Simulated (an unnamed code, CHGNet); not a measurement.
For TaS2 (P6₃/mmc, No. 194; undistorted form, which takes a superstructure on cooling), the machine-learned potential CHGNet 0.3.0 (trained on PBE and PBE+U data) gives:

* **lattice parameter a**: 3.345 Å
* **lattice parameter c**: 13.612 Å

Task: What does PBE (PAW; the unnamed code) give for the same quantities?

Result: 
- lattice constant a: 3.341 Å (drops by 0.1 %)
- lattice parameter c: 13.920 Å (goes up by 2.3 %)

Changes are worked out from the printed values.

Unless a cell is named, each level is at its own relaxed cell (CHGNet 0.3.0 21.99, PBE 22.43 Å³/atom).

Levels without +SOC leave out spin–orbit coupling, which shifts energies and cells of such heavy elements.

Caveats: both levels relax the same layered 2H structure and differ mainly in the spacing between its weakly bound layers. PBE was run without a dispersion correction, which leaves c far above the measured 12.097 Å. The unnamed code's density-functional and Hartree–Fock values are scalar-relativistic unless marked +SOC, with PAW data made under PBE.
